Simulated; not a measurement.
The parent structure is InP in the zinc blende structure (space group F-43m, No. 216; a = 5.9598 Å). Axes: x, y, z lie along the cube axes.

(Cell as relaxed with PBE.)

Levels (PAW, earlier PAW set): PBE (420 eV, spin-orbit coupling left out); r2SCAN (500 eV, no SOC).

Each level relaxes its own structure.

| base | PBE | r2SCAN |
|---|---|---|
| volume per atom | 26.46 Å³ | 25.77 Å³ |
| lattice parameter a | 5.960 Å | 5.907 Å |
| band gap | 0.44 eV | 1.02 eV |

It is then changed as follows: uniaxial strain ε_yy = +4.13 %, all other strain components held at zero; the atoms relax in the strained cell.

| quantity | PBE | r2SCAN |
|---|---|---|
| shift of the gap caused by the change | -0.29 eV | -0.31 eV |
| band gap | 0.15 eV | 0.71 eV |

PBE's shift of the gap caused by the change lies 0.02 eV above r2SCAN's; PBE's band gap lies 0.56 eV below r2SCAN's. Neither level is exact; r2SCAN is the comparison here, not a measurement.

Whether these cells are dynamically stable was not tested. The zero or small gap of InP under uniaxial strain ε_yy = +4.13 % can change with the level of theory.
